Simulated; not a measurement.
Base system: BN (space group P6_3/mmc, No. 194; a = 2.512 Å, c = 8.496 Å; layered, stacked along the Cartesian z axis).

Calculations: plane-wave PAW DFT at the PBE level (unnamed code 420 eV), without spin-orbit coupling.

For the base:

The gap character is indirect, H → Γ. The volume per atom is 11.61 Å³ and the c/a ratio comes out as 3.382.

Modification: cell and atoms relaxed at a pressure of 0.7 GPa.

### Question
How does this affect the gap character?

### Answer
The gap character changes from indirect, H → Γ to indirect, K–Γ (5 % along) → M.

### Question
Predict the new volume per atom.

### Answer
The volume per atom decreases by 1.48 Å³ (11.61 Å³ → 10.13 Å³).

### Question
What does the calculation give for the c/a ratio after the change?

### Answer
The c/a ratio falls by 0.424 (3.382 → 2.958).

Load acts through the strain it causes; cell and atoms are relaxed under it. Stability against distortions was not tested. The base started in Pnma and relaxed to P6_3/mmc at this level. No dispersion term is included, so plain PBE barely binds the layers: their spacing comes out far too wide and far too soft. The large shrinkage along c under so small a pressure is a failing of this level; real hexagonal BN shrinks much less.
